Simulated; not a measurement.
# LaFePO (space group P4/nmm, No. 129; non-magnetic; a cell from a computed database, its experimental status unchecked)

```
CELL_PARAMETERS angstrom
      3.93167     0.00000     0.00000
      0.00000     3.93167     0.00000
      0.00000     0.00000     8.50838
ATOMIC_POSITIONS crystal
  La 0.50000 0.00000 0.15137
  La 0.00000 0.50000 0.84863
  Fe 0.00000 0.00000 0.50000
  Fe 0.50000 0.50000 0.50000
  P  0.50000 0.00000 0.62355
  P  0.00000 0.50000 0.37645
  O  0.00000 0.00000 0.00000
  O  0.50000 0.50000 0.00000
```

Computed with PBE, without spin-orbit coupling. Settings: 12×12×6 k-points, 0.05 eV Fermi–Dirac smearing.

The volume per atom is 16.44 Å³. The density is 6.10 g/cm³, the band gap comes out as zero and the total energy is -3014.765 eV/atom (σ→0; compares only within this code and set-up).

Whether these cells are dynamically stable was not tested. Starting moments died away, wholly or in part, for the base; another magnetic solution may exist. No Hubbard U is applied and the magnetic state is the run's own (LaFePO non-magnetic); small cells can't hold the antiferromagnetic order that many such compounds have, so gaps and moments can be off. All final runs are without spin polarisation.
